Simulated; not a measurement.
Input and output of a self-consistent single point for TiNbC2 (R-3m, 4 atoms in the cell) (unnamed code).

Method of the run: PBEsol with spin-orbit coupling, PAW files made with PBE (plane waves; the unnamed code).

```xyz
4
Lattice="1.5652 0.9037 5.0967 -1.5652 0.9037 5.0967 0.0000 -1.8074 5.0967" Properties=species:S:1:pos:R:3 pbc="T T T"
Ti     0.0000     0.0000     7.6450
Nb     0.0000     0.0000     0.0000
C      0.0000     0.0000    11.5047
C      0.0000     0.0000     3.7854
```

Reference input (self-consistent single point, DFT, PBEsol, plane waves, PAW files made with PBE): basis.ecutwfc = 30.9 Ry; kpoints.mp_grid.grid = 8 8 8; hamiltonian.xc = pbesol; hamiltonian.pseudopotentials = {kind: paw} (the program's default PAW files); scf.occupations.method = gaussian; scf.occupations.width = 0.0037 Ry. This run's input differs from it in these lines:

Unnamed-code input:
```diff
@@ -16,3 +16,6 @@
   xc: pbesol
-  pseudopotentials: { paw: { folder: ./paw }, kind: paw }
+  pseudopotentials: { paw: { folder: ./paw }, kind: paw_fr }
+magnetization:
+  noncollinear: true
+  spin_orbit: true
 scf:
```

Output, abridged:

```
SCF iter   1: F=—  HF=-7470.648518 eV  |F-HF|=—  |Δ(HF+E_count)|=         —  Δρ=1.47e-1  dr2=1.59e1  dr2_m=0.00e0 (ungated)  ethr=3.10e-3  |M|=0.00e0 ∫|m|=0.00e0 μB  |m|>n=0.0e0 m-floor=0.0e0 τ_xc=0.0e0  β_m=0.30  ⟨swp⟩=4.2  Hψ=5665  notcnv=0
all-band conjugate gradients solve this SCF's bands
preconditioner: auto → Kerker (q_TF=auto, 2.608 Å⁻¹)
spin=Noncollinear: Kerker preconditioning applied to the charge; magnetization (m_x, m_y, m_z) channels mix plain (no charge-response kernel on spin).
   [... lines left out ...]
SCF iter   9: F=—  HF=-7466.975885 eV  |F-HF|=—  |Δ(HF+E_count)|=   3.70e-7  Δρ=1.68e-5  dr2=2.11e-7  dr2_m=0.00e0 (ungated)  ethr=1.16e-8  |M|=0.00e0 ∫|m|=0.00e0 μB  |m|>n=0.0e0 m-floor=0.0e0 τ_xc=0.0e0  β_m=0.72  ⟨swp⟩=2.0  Hψ=1638  notcnv=0  defer=220
SCF iter  10: F=-7466.975885 eV  HF=-7466.975885 eV  |F-HF|=1.28e-9  |Δ(HF+E_count)|=   3.22e-8  Δρ=1.45e-6  dr2=1.36e-9  dr2_m=0.00e0 (ungated)  ethr=3.03e-10  |M|=0.00e0 ∫|m|=0.00e0 μB  |m|>n=0.0e0 m-floor=0.0e0 τ_xc=0.0e0  ⟨swp⟩=9.6  Hψ=5535  notcnv=0
SCF 1 converged in 10 iterations: F = -7466.975885 eV  dr2 = 1.36e-9
Magnetization: |M| = 0.0000 μB,  M = (+0.0000, +0.0000, +0.0000) μB
Absolute magnetization: 0.0000 μB (∫|m|)
  site 0: m = (+0.0000, +0.0000, +0.0000) μB, |m| = 0.0000 μB  (R = 0.90 Å)
  site 1: m = (+0.0000, +0.0000, +0.0000) μB, |m| = 0.0000 μB  (R = 0.92 Å)
  site 2: m = (+0.0000, +0.0000, +0.0000) μB, |m| = 0.0000 μB  (R = 0.90 Å)
  site 3: m = (+0.0000, +0.0000, +0.0000) μB, |m| = 0.0000 μB  (R = 0.90 Å)
Free energy (F): -7466.975885 eV
Internal energy: -7466.973828 eV  (E = F + TS)
E sigma→0 (E₀):  -7466.974857 eV
Entropy (-TS):   -0.002056 eV (-0.514 meV/atom)
Fermi energy:    16.585314 eV
--- Forces (eV/Å), atoms counted from 1 ---
  atom   1  Ti     0.00000000     0.00000000     0.00000000
  atom   2  Nb    -0.00000000     0.00000000     0.00000000
   [... lines left out ...]
  atom   4  C      0.00000000     0.00000000     0.20228047
--- Stress (GPa, compression-positive) ---
       -9.250067       0.000000       0.000000
        0.000000      -9.250067      -0.000000
        0.000000      -0.000000      -8.884260
  P = ⅓ Tr σ = -9.1281 GPa (-91.281 kbar)
  The stress holds the Pulay correction. Without it, at fixed plane waves, as pw.x and ABINIT print it: P = -9.3052 GPa
```

The run converged in 10 iterations. Against the reference run the pressure moves little (-9.12 to -9.13 GPa) and the largest force stays at 0.202 eV/Å.

The starting cell comes from a database of computed structures (which also holds hypothetical and non-ambient phases and stackings), without a prior relaxation at this level. With a pressure of about -9 GPa the cell is away from its equilibrium volume at this level. The unnamed code's pressure includes its estimate of the finite-basis (Pulay) stress.

Cost on one core of a shared machine: roughly 40 s.
